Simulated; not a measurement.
Effect of tensor shear ε_xz = −0.65 % on Sc

Start from Sc in the hcp (Mg type) structure (space group P6_3/mmc, No. 194; a = 3.319 Å, c = 5.166 Å). Axes: x lies along a and z along c of the hexagonal cell.

Modification: tensor shear ε_xz = −0.65 % (engineering shear γ = -0.0130), atoms relaxed at fixed cell.

All numbers come from PBE, no spin-orbit coupling. k-mesh 16×16×9 (Γ-centred); smearing 0.05 eV (Fermi–Dirac).

The volume per atom is still 24.65 Å³ and the space group goes from P6_3/mmc (No. 194) to C2/c (No. 15). The shortest interatomic distance decreases by 0.017 Å to 3.199 Å and the energy grows by 0.4 meV/atom. The pressure (mean of the normal stresses, compression positive) remains 0.0 GPa and the band gap is still zero. The stress (xx, yy, zz, yz, xz, xy; compression positive) amounts to (0.0, 0.0, 0.0, 0.0, 0.4, 0.0) GPa (rough).

Without a gap, meshes like the base's 16×16×9 leave anisotropic stresses uncertain by several tenths of a GPa, and small strain energies with them. The cells carry an imposed strain or load. No phonon test of stability was made. The final runs are not spin-polarised.
